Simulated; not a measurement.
A user runs the unnamed code on a (001) slab of InAs (cut from a parent of space group no. 154; 6 atoms in the cell) and asks whether the run is sound. The aim is a self-consistent single point with DFT, PBE, plane waves, default PAW files.

Cell that was meant: a = 4.3069 Å, b = 4.3069 Å, c = 24.0978 Å, α = 90.00°, β = 90.00°, γ = 120.00°.

Part of the input:

Unnamed-code input:
```yaml
    - { symbol: As, position: [0.000000, 0.488900, 0.600810] }
    - { symbol: As, position: [0.511100, 0.511100, 0.466395] }
basis:
  ecutwfc: 145.0
kpoints:
  mp_grid:
    grid: [6, 6, 1]
```

Output, abridged:

```
   [... lines left out ...]
Symmetry: 1 space group operations
Space group: P1 (ITA 1), of the structure as read, at distance tolerance 7.3e-5 Å
k-points: 20 of 36 (time reversal used)
Initial density: superposition of atomic densities (neutral atoms: chi_scale 0, normalization atom), corrected by the library's trained network
Initial wavefunctions: pseudopotential atomic-orbital guess
Eigensolver: davidson
Functional: x = pbe(κ = 0.804, μ = 0.2195149727645171), c = pbe(β = 0.06672455060314922)
SCF iter   1: F=—  HF=-31145.570086 eV  |F-HF|=—  |Δ(HF+E_count)|=         —  Δρ=1.80e-1  dr2=7.99e1  ethr=1.77e-3  ⟨swp⟩=7.5  Hψ=4178  notcnv=0
all-band conjugate gradients solve this SCF's bands
preconditioner: auto → LDOS
SCF iter   2: F=—  HF=-31095.443435 eV  |F-HF|=—  |Δ(HF+E_count)|=    5.01e1  Δρ=7.36e-2  dr2=2.19e1  ethr=1.77e-3  ⟨swp⟩=6.0  Hψ=3915  notcnv=0  defer=9
   [... lines left out ...]
SCF iter   9: F=—  HF=-31082.976564 eV  |F-HF|=—  |Δ(HF+E_count)|=   1.00e-3  Δρ=1.99e-5  dr2=3.85e-6  ethr=2.35e-8  ⟨swp⟩=2.2  Hψ=1841  notcnv=0  defer=16
SCF iter  10: F=—  HF=-31082.976565 eV  |F-HF|=—  |Δ(HF+E_count)|=   6.51e-7  Δρ=6.62e-6  dr2=3.99e-7  ethr=4.59e-9  ⟨swp⟩=2.0  Hψ=1534  notcnv=0  defer=16
SCF iter  11: F=-31082.976565 eV  HF=-31082.976565 eV  |F-HF|=3.93e-8  |Δ(HF+E_count)|=   1.13e-7  Δρ=2.42e-6  dr2=6.91e-8  ethr=1.19e-10  ⟨swp⟩=11.9  Hψ=4314  notcnv=0
SCF 1 converged in 11 iterations: F = -31082.976565 eV  dr2 = 6.91e-8
Free energy (F): -31082.976565 eV
Internal energy: -31082.698956 eV  (E = F + TS)
E sigma→0 (E₀):  -31082.837760 eV
Entropy (-TS):   -0.277609 eV (-46.268 meV/atom)
Fermi energy:    -0.009582 eV
--- Forces (eV/Å), atoms counted from 1 ---
  atom   1  In     1.75754665     0.04105234     0.18145709
  atom   2  In    -0.77186913     1.29733296    -0.60774796
  atom   3  In     0.83193766    -1.47501695     0.66450174
  atom   4  As     0.71631281    -0.33693295     0.94276072
  atom   5  As    -1.75468285     1.94998564    -1.24588185
  atom   6  As    -0.77907918    -1.47540575     0.06399799
--- Stress (GPa, compression-positive) ---
       -1.159423       0.194023       0.020466
        0.194023      -2.650563      -0.705248
        0.020466      -0.705248      -0.968514
  P = ⅓ Tr σ = -1.5928 GPa (-15.928 kbar)
  The stress holds the Pulay correction. Without it, at fixed plane waves, as pw.x and ABINIT print it: P = -377.4414 GPa
```

Task: Is anything amiss in this input, and did it matter?

Result: The run is not sound. The fault is a basis or grid far too coarse for these potentials. Far below the cutoff that the potentials were made for, the basis cannot represent the orbitals near the nuclei, and energies, forces and above all the stress go wrong. To fix it, restore the cutoff that the potentials need and check convergence. The run converged in 11 iterations without an error; against the sound input the free energy goes up by 46.1 eV/atom and the largest force goes from 2.701 to 2.904 eV/Å.

An input that runs soundly differs in these lines (not the only fix; some lines may just follow from the change or write a value another way):
```diff
-  ecutwfc: 145.0
+  ecutwfc: 420.0
```

With that input, the run converged in 8 iterations: free energy E − TS (on the zero of these files) -31359.3039 eV; Fermi level (on the code's own zero) 0.68 eV; pressure averaged over the cell with its vacuum 1.63 GPa; largest force (vector length) 2.701 eV/Å (DFT, PBE, plane waves, default PAW files).

On the sound input: the starting cell was generated: these elements placed on a structure prototype, without a prior relaxation; it need not be a known phase or ordering of this composition. The slab is cut from that crystal, and its faces are unrelaxed. Its lattice was rescaled in the plane by a random factor within 2.5 % of one. Spin polarisation is off, though cut faces can carry moments; the slab shows no gap. The two faces of this cut differ, and no dipole correction was used. Forces in this geometry exceed 1 eV/Å.
